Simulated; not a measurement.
**CaVO3 in the cubic perovskite structure (space group Pm-3m, No. 221; a cell from a computed database, its experimental status unchecked)**

```yaml
crystal:
  lattice:
    - [3.75372, 0.00000, 0.00000]
    - [0.00000, 3.75372, 0.00000]
    - [0.00000, 0.00000, 3.75372]
  atoms:
    - { symbol: Ca, position: [0.00000, 0.00000, 0.00000] }
    - { symbol: V, position: [0.50000, 0.50000, 0.50000] }
    - { symbol: O, position: [0.50000, 0.50000, 0.00000] }
    - { symbol: O, position: [0.00000, 0.50000, 0.50000] }
    - { symbol: O, position: [0.50000, 0.00000, 0.50000] }
```

Method: PBEsol, spin-orbit coupling left out. k-mesh 12×12×12 (Γ-centred); smearing 0.05 eV (Fermi–Dirac).

```json
{
  "volume_per_atom": "10.58 Å³",
  "density": "4.36 g/cm³",
  "band_gap": "zero",
  "total_energy": "-1273.600 eV/atom (σ→0; compares only within this code and set-up)"
}
```

No phonon test of stability was made. Seeded moments were not kept for the base. No Hubbard U is applied, and correlation can decide whether such a compound is a metal. The final runs are not spin-polarised. An odd electron count without spin: CaVO3. Many cubic perovskites are stable only at high temperature; tilts and polar distortions were not tested.
